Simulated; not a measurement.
Step 1 of the relaxation of Al on the Zn site (broken-bond start) in zinc-blende ZnSe, charge +1: positions (Å) and forces (eV/Å). These are PBE, PAW (plane waves to 420 eV) values and carry that method's errors. 2×2×2 shifted k-points, no spin polarisation. The relaxation began from the geometry relaxed at the charge before, with small random moves. Other starts of this defect can end lower.

```
64
Lattice="11.4690 0.0000 0.0000 0.0000 0.0000 -11.4690 0.0000 11.4690 0.0000" Properties=species:S:1:pos:R:3:forces:R:3 pbc="T T T"
Al    -0.0097     0.0387     0.0257   -0.0276   -0.2972   -0.1273
Zn     0.0301     2.8903    -2.8787   -0.0484   -0.0189    0.0116
Zn     2.8809     2.8908    -0.0219    0.0052    0.0291   -0.0368
Zn     2.8762     0.0375    -2.8736    0.0414    0.0282   -0.0608
Se     1.4298     4.3125    -1.4276   -0.0241   -0.0044    0.0235
Se     1.4315     1.4410    -4.3034   -0.0399   -0.0166    0.0387
Se     4.2967     1.4385    -1.4263    0.0252    0.0229    0.0239
Se     4.2950     4.3092    -4.2881   -0.0336   -0.0044   -0.0203
Zn    -0.0045     5.7428     0.0043    0.0074    0.0012    0.0118
Zn    -0.0459     8.5941    -2.8764    0.0240    0.0233    0.0158
Zn     2.8801     8.5932     0.0373    0.0189   -0.0275    0.0476
Zn     2.8609     5.7477    -2.8612    0.0067   -0.0046   -0.0280
Se     1.4383    10.0646    -1.4075   -0.3698    0.1345    0.1724
Se     1.4204     7.1839    -4.2841    0.0180   -0.0059   -0.0199
Se     4.2845     7.1773    -1.4217    0.0264    0.0023   -0.0018
Se     4.2908    10.0467    -4.2880   -0.0423   -0.0332    0.0058
Zn    -0.0033     0.0053    -5.7268   -0.0325    0.0195   -0.0217
Zn    -0.0454     2.8925    -8.5793   -0.0618    0.0602    0.0924
Zn     2.8609     2.8832    -5.7293    0.0286    0.0147    0.0055
Zn     2.8821    -0.0244    -8.5766   -0.0358   -0.0087   -0.0026
Se     1.4262     4.2982    -7.1693   -0.0308    0.0402    0.0163
Se     1.3832     1.4474   -10.0432    0.1727   -0.1338   -0.0069
Se     4.2822     1.4395    -7.1634    0.0200    0.0225   -0.0186
Se     4.2866     4.3013   -10.0228   -0.0033   -0.0114   -0.0440
Zn    -0.0128     5.7438    -5.7277    0.0566   -0.0176   -0.0018
Zn     0.0216     8.5868    -8.5778    0.0012    0.0334    0.0001
Zn     2.8643     8.6009    -5.7267   -0.0083    0.0301    0.0331
Zn     2.8658     5.7346    -8.5924   -0.0048    0.0322    0.0536
Se     1.4260    10.0421    -7.1574   -0.0050    0.0002    0.0005
Se     1.4309     7.1693   -10.0251   -0.0343    0.0035   -0.0389
Se     4.2936     7.1760    -7.1540   -0.0097   -0.0440   -0.0397
Se     4.3010    10.0379   -10.0225    0.0008    0.0459   -0.0283
Zn     5.7261     0.0116     0.0107   -0.0056   -0.0465   -0.0188
Zn     5.7284     2.8757    -2.8668    0.0077   -0.0081    0.0058
Zn     8.5720     2.8936     0.0457   -0.0391    0.0395    0.0431
Zn     8.5812    -0.0268    -2.8753   -0.0798   -0.0523   -0.0153
Se     7.1605     4.3004    -1.4240    0.0213   -0.0064    0.0080
Se     7.1713     1.4387    -4.2861   -0.0376   -0.0065    0.0071
Se    10.0162     1.4113    -1.3921    0.2356    0.0575   -0.0510
Se    10.0313     4.3063    -4.2891   -0.0150   -0.0558    0.0287
Zn     5.7245     5.7370     0.0105    0.0088    0.0183   -0.0019
Zn     5.7198     8.6039    -2.8597    0.0073   -0.0155   -0.0300
Zn     8.5774     8.5857    -0.0266   -0.0283    0.0244   -0.0001
Zn     8.5878     5.7318    -2.8629   -0.0275    0.0195   -0.0316
Se     7.1484    10.0380    -1.4282    0.0189    0.0226    0.0354
Se     7.1616     7.1787    -4.2959   -0.0311   -0.0531    0.0432
Se    10.0241     7.1634    -1.4296    0.0348    0.0340    0.0365
Se    10.0234    10.0460    -4.2992    0.0394   -0.0202   -0.0182
Zn     5.7209     0.0078    -5.7249    0.0433    0.0004   -0.0072
Zn     5.7200     2.8783    -8.5927    0.0203   -0.0177    0.0446
Zn     8.5832     2.8815    -5.7225    0.0381   -0.0040   -0.0038
Zn     8.5704     0.0394    -8.5774   -0.0254    0.0631    0.0813
Se     7.1606     4.3034    -7.1606   -0.0280    0.0477   -0.0131
Se     7.1488     1.4370   -10.0248   -0.0112    0.0494   -0.0026
Se    10.0236     1.4449    -7.1553    0.0114   -0.0252    0.0366
Se    10.0317     4.3161   -10.0279   -0.0476    0.0303   -0.0192
Zn     5.7228     5.7385    -5.7236    0.0393    0.0038   -0.0079
Zn     5.7265     8.6022    -8.5849    0.0337    0.0064    0.0233
Zn     8.5829     8.6011    -5.7300    0.0379    0.0118   -0.0030
Zn     8.5878     5.7492    -8.5924    0.0164   -0.0432    0.0344
Se     7.1699    10.0450    -7.1630   -0.0554   -0.0030   -0.0085
Se     7.1657     7.1774   -10.0241   -0.0234    0.0299   -0.0337
Se    10.0327     7.1786    -7.1637   -0.0482    0.0226   -0.0184
Se    10.0229    10.0779   -10.0292    0.2480   -0.0396   -0.1986
```

The cell's energy here lies 0.034 eV above the relaxed end, reached after 3 steps.
